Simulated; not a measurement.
A structure of alpha cristobalite (0 0 1) on monoclinic HfO2 (0 0 1) (film strained to the substrate, started from cuts of the bulks and a machine-learned relaxation; slabs Hf12O24 and Si8O16, which can lie off the formulas) off equilibrium:

```yaml
crystal:
  lattice:
    - [5.21201, 0.00000, -0.11887]
    - [0.00000, 5.16153, 0.06629]
    - [-2.05146, -1.72924, 32.68780]
  atoms:
    - { symbol: Hf, position: [0.40670, 0.11670, 0.09109] }
    - { symbol: Hf, position: [0.41423, 0.59623, 0.03592] }
    - { symbol: Hf, position: [0.90731, 0.70011, 0.10754] }
    - { symbol: Hf, position: [0.04048, 0.23604, 0.17254] }
    - { symbol: O, position: [0.13715, 0.36336, 0.11518] }
    - { symbol: O, position: [0.81636, 0.56492, 0.16488] }
    - { symbol: O, position: [0.63248, 0.43607, 0.08376] }
    - { symbol: O, position: [0.28522, 0.24131, 0.03217] }
    - { symbol: O, position: [0.71433, 0.01068, 0.13719] }
    - { symbol: O, position: [0.23198, 0.91954, 0.14426] }
    - { symbol: O, position: [0.17253, 0.78815, 0.06645] }
    - { symbol: O, position: [0.67074, 0.88031, 0.05883] }
    - { symbol: Hf, position: [0.50035, 0.34249, 0.25345] }
    - { symbol: Hf, position: [0.54422, 0.80842, 0.18734] }
    - { symbol: Hf, position: [0.00748, 0.91355, 0.26768] }
    - { symbol: Hf, position: [0.13026, 0.44983, 0.33366] }
    - { symbol: O, position: [0.22462, 0.58072, 0.27573] }
    - { symbol: O, position: [0.91327, 0.78462, 0.32511] }
    - { symbol: O, position: [0.70652, 0.67655, 0.24515] }
    - { symbol: O, position: [0.33836, 0.47292, 0.19585] }
    - { symbol: O, position: [0.81065, 0.22644, 0.29676] }
    - { symbol: O, position: [0.32853, 0.13918, 0.30396] }
    - { symbol: O, position: [0.26944, 0.03138, 0.22422] }
    - { symbol: O, position: [0.77868, 0.11733, 0.21666] }
    - { symbol: Hf, position: [0.58980, 0.55494, 0.41331] }
    - { symbol: Hf, position: [0.63961, 0.02242, 0.34863] }
    - { symbol: Hf, position: [0.10115, 0.14217, 0.43012] }
    - { symbol: Hf, position: [0.18786, 0.66369, 0.48461] }
    - { symbol: O, position: [0.33921, 0.82342, 0.43678] }
    - { symbol: O, position: [0.05563, 0.01726, 0.48977] }
    - { symbol: O, position: [0.80554, 0.89576, 0.40576] }
    - { symbol: O, position: [0.42811, 0.69168, 0.35593] }
    - { symbol: O, position: [0.90137, 0.47312, 0.45550] }
    - { symbol: O, position: [0.40532, 0.37396, 0.45974] }
    - { symbol: O, position: [0.35517, 0.24637, 0.38293] }
    - { symbol: O, position: [0.86554, 0.33879, 0.37689] }
    - { symbol: Si, position: [0.62716, 0.09077, 0.69280] }
    - { symbol: Si, position: [0.18548, 0.64525, 0.58712] }
    - { symbol: Si, position: [0.09537, 0.15427, 0.63922] }
    - { symbol: Si, position: [0.73002, 0.60514, 0.74690] }
    - { symbol: O, position: [0.69943, 0.30721, 0.72894] }
    - { symbol: O, position: [0.81317, 0.12554, 0.65564] }
    - { symbol: O, position: [0.11157, 0.43945, 0.61927] }
    - { symbol: O, position: [0.32705, 0.12658, 0.67498] }
    - { symbol: O, position: [0.32226, 0.59258, 0.54759] }
    - { symbol: O, position: [0.66604, 0.80029, 0.70939] }
    - { symbol: O, position: [0.02442, 0.64951, 0.76620] }
    - { symbol: O, position: [0.12463, 0.93329, 0.60289] }
    - { symbol: Si, position: [0.76289, 0.17937, 0.91100] }
    - { symbol: Si, position: [0.26022, 0.69697, 0.80145] }
    - { symbol: Si, position: [0.23276, 0.21057, 0.85611] }
    - { symbol: Si, position: [0.98543, 0.68869, 0.95461] }
    - { symbol: O, position: [0.82129, 0.43299, 0.94143] }
    - { symbol: O, position: [0.95644, 0.17347, 0.87488] }
    - { symbol: O, position: [0.24169, 0.50029, 0.83871] }
    - { symbol: O, position: [0.46498, 0.17709, 0.89232] }
    - { symbol: O, position: [0.53259, 0.65301, 0.78186] }
    - { symbol: O, position: [0.81754, 0.92825, 0.93890] }
    - { symbol: O, position: [0.26981, 0.68792, 0.97319] }
    - { symbol: O, position: [0.25407, 0.99473, 0.81940] }
```

All values below come from PBE (plane waves to 420 eV, PAW). Scalar-relativistic, without spin–orbit coupling; the runs are not spin-polarised. Its k-point mesh 5×5×1, Fermi–Dirac width 0.05 eV.

What forces act on the atoms (eV/Å, in the order given), and what is the pressure?


```
atom      Fx      Fy      Fz
----  ------  ------  ------
Hf1   -0.169   0.051   0.450
Hf2    0.250   0.139   0.817
Hf3    0.065  -0.136   0.242
Hf4   -0.042  -0.062   0.461
O5    -0.051   0.132  -0.149
O6     0.030  -0.104  -0.097
O7    -0.118  -0.157  -0.118
O8    -0.150   0.192  -0.294
O9    -0.158   0.147  -0.146
O10    0.071  -0.183  -0.253
O11    0.084  -0.157  -0.508
O12    0.187  -0.181  -0.545
Hf13   0.059  -0.145   0.212
Hf14  -0.086   0.028   0.062
Hf15   0.059   0.156  -0.297
Hf16  -0.085  -0.092   0.008
O17   -0.031   0.138  -0.007
O18   -0.011  -0.168   0.113
O19   -0.020  -0.119   0.008
O20   -0.009   0.156  -0.076
O21   -0.066   0.173   0.140
O22    0.107  -0.166  -0.021
O23   -0.078  -0.186  -0.141
O24    0.098   0.174   0.011
Hf25   0.128  -0.012  -0.107
Hf26  -0.046   0.098  -0.426
Hf27  -0.130   0.165  -0.226
Hf28   0.082  -0.062  -0.862
O29   -0.036   0.176   0.045
O30   -0.096  -0.339   0.192
O31   -0.111  -0.178   0.074
O32    0.019   0.124   0.074
O33    0.056   0.056   0.335
O34    0.119   0.132   0.379
O35   -0.114  -0.193   0.081
O36    0.112   0.191   0.175
Si37   0.008   0.115  -0.582
Si38   0.317   0.189  -0.905
Si39   0.029  -0.132  -0.573
Si40  -0.058   0.022  -0.287
O41    0.041   0.110   0.277
O42   -0.135   0.015   0.294
O43   -0.112  -0.305   0.468
O44    0.176  -0.023   0.299
O45   -0.135  -0.206   0.862
O46    0.008  -0.125   0.233
O47    0.046   0.004   0.053
O48   -0.068   0.330   0.376
Si49   0.055  -0.051   0.707
Si50  -0.044  -0.017   0.050
Si51   0.103  -0.096   0.545
Si52   0.590   0.033   0.891
O53   -0.159  -0.105  -0.233
O54    0.118   0.028  -0.316
O55    0.010   0.116  -0.106
O56   -0.125   0.040  -0.345
O57    0.007   0.007   0.105
O58   -0.037   0.175  -0.320
O59   -0.574   0.170  -0.923
O60    0.022  -0.083  -0.178
```

Pressure: 1.88 GPa.
